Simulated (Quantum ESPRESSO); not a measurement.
**Relaxation of cell and atoms of BaMg2P2 (P-3m1, 5 atoms in the cell) at several settings**

```
Ba(MgP)2
1.0
    4.46133     0.00000     0.00000
   -2.23066     3.86362     0.00000
    0.00000     0.00000     7.77846
Ba Mg P
1 2 2
Direct
  0.00000   0.00000   0.00000
  0.66667   0.33333   0.37814
  0.33333   0.66667   0.62186
  0.66667   0.33333   0.72125
  0.33333   0.66667   0.27875
```

Base: PBEsol, GBRV 1.5 ultrasoft (PBESOL) pseudopotentials (Quantum ESPRESSO 7.5). Its settings: ecutwfc = 40 Ry; ecutrho = 200 Ry; occupations = fixed; potentials = {Ba: ba_pbesol_v1.uspp.F.UPF, Mg: mg_pbesol_v1.4.uspp.F.UPF, P: p_pbesol_v1.5.uspp.F.UPF}; K_POINTS = automatic 6 6 3 0 0 0; nbnd = 24; conv_thr = 1e-10 Ry. Starting volume 26.82 Å³ per atom.

Each line gives the change from the base single point and the result:

- calculation: scf → vc-relax; tprnfor: true → default; tstress: true → default; vdw_corr: default → grimme-d3; dftd3_version: default → 4; dftd3_threebody: default → false [DFT, PBEsol-D3(BJ), plane waves, GBRV 1.5 ultrasoft (PBESOL) pseudopotentials]: pressure 0.02 GPa; largest force (vector length) 0.004 eV/Å; final cell a = b = 4.287 Å, c = 7.418 Å, α = β = 90.00°, γ = 120.00°; final volume per atom 23.62 Å³; relaxation steps 11.
- calculation: scf → vc-relax; tprnfor: true → default; tstress: true → default: pressure 0.03 GPa; largest force (vector length) 0.006 eV/Å; final cell a = b = 4.3423 Å, c = 7.5126 Å, α = β = 90.00°, γ = 120.00°; final volume per atom 24.54 Å³; relaxation steps 10; free energy against the base single point -30.7 meV/atom.
- calculation: scf → vc-relax; tprnfor: true → default; tstress: true → default; ecutwfc: 40 Ry → 24 Ry; ecutrho: 200 Ry → 120 Ry: pressure -17.97 GPa; largest force (vector length) 0.004 eV/Å; final cell a = b = 4.1672 Å, c = 7.2373 Å, α = β = 90.00°, γ = 120.00°; final volume per atom 21.77 Å³; relaxation steps 9; free energy against the base single point 646.5 meV/atom. This cutoff is far too low: the cell shrank under a spurious (Pulay) stress of the incomplete basis, and the pressure left over comes from the last step, which rebuilds the plane-wave basis for the final cell. The energy difference mixes two cutoffs, so it isn't a relaxation energy.

The starting cell comes from a database of computed structures (which also holds hypothetical and non-ambient phases and stackings), without a prior relaxation at this level. Its lattice was rescaled by a random factor within 2.5 % of one.
